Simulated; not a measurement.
The reference is SnO (space group P4/nmm, No. 129; layered, stacked along the Cartesian z axis; relaxed with 0.1 eV smearing).

```yaml
crystal:
  lattice:
    - [3.76851, 0.00000, 0.00000]
    - [0.00000, 3.76851, 0.00000]
    - [0.00000, 0.00000, 4.55708]
  atoms:
    - { symbol: Sn, position: [0.50000, 0.00000, 0.74617] }
    - { symbol: Sn, position: [0.00000, 0.50000, 0.25383] }
    - { symbol: O, position: [0.50000, 0.50000, 0.00000] }
    - { symbol: O, position: [0.00000, 0.00000, 0.00000] }
```

Cartesian axes are those of the cell as printed.

The values are results of PBEsol-D3(BJ), PAW, 420 eV (no SOC), not measurements.

Strains are applied to the cell and any free atomic positions relax.

One change was made to it. Results:

```csv
quantity,base,after
energy relative to the base (free energy F),0 meV/atom,+0.4 meV/atom
shortest interatomic distance,2.211 Å,2.212 Å
```

Q: What was done to the base?
A) uniaxial strain ε_zz = +1.20 %
B) uniaxial strain ε_zz = +3.00 %
C) uniaxial strain ε_zz = +2.40 %

A: A, uniaxial strain ε_zz = +1.20 %. For comparison, the energy relative to the base in the other runs: uniaxial strain ε_zz = +3.00 % gives +2.5 meV/atom; uniaxial strain ε_zz = +2.40 % gives +1.6 meV/atom.

No phonon test of stability was made. The final runs are not spin-polarised.
